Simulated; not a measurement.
The reference is TiS2 in the CdI2 type structure (space group P-3m1, No. 164; layered, stacked along the Cartesian z axis).

```yaml
crystal:
  lattice:
    - [3.40998, 0.00000, 0.00000]
    - [-1.70499, 2.95313, 0.00000]
    - [0.00000, 0.00000, 5.74070]
  atoms:
    - { symbol: Ti, position: [0.00000, 0.00000, 0.00000] }
    - { symbol: S, position: [0.33333, 0.66667, 0.24491] }
    - { symbol: S, position: [0.66667, 0.33333, 0.75509] }
```

All numbers come from an electronic-structure code, r2SCAN+rVV10, PAW, cutoff 500 eV, no SOC.

For the base:

* **Pressure**: 0.0 kbar
* **Band gap**: 0.13 eV
* **Gap character**: indirect, Γ → L

It is then changed as follows: an isotropic linear strain of +4.31 %; the atoms relax in the strained cell.

Question: What does the calculation give for the pressure, band gap and gap character after the change?

Answer: The pressure (mean of the normal stresses, compression positive) goes from zero to -49.3 kbar; the band gap increases by 0.41 eV, from 0.13 eV to 0.54 eV; the gap character goes from indirect, Γ → L to indirect, K–Γ (80 % along) → L.

Whether these cells are dynamically stable was not tested. The final runs are not spin-polarised. The zero or small gap of TiS2 can change with the level of theory.
